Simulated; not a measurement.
## A computed series for Ga2O3: response to strain

Base system: Ga$_{2}$O$_{3}$ in the corundum structure (space group R-3c, No. 167; a = 5.000 Å, c = 13.449 Å (hexagonal axes)). Axes: x lies along a and z along c of the hexagonal cell.

Strains are applied to the cell and any free atomic positions relax.

Level of theory: PBEsol/PAW, spin-orbit coupling left out.

Notes on the quantities. energy relative to the base: free energy F.

```tsv
uniaxial strain ε_zz (%)	energy relative to the base (meV/atom)
-3	9.7
-2.25	5.4
-1.5	?
-0.75	0.6
0	0.0
```

### Question
Fit ΔE = Aε² + Bε³ (ε in %) to the rows shown and predict the withheld row.

### Answer
Least squares on the printed values gives A = 1.04 and B = -0.014 meV/atom (largest residual 0.0 meV/atom); this predicts 2.4 meV/atom, and the run gives 2.4 meV/atom, in agreement.

No phonon test of stability was made.
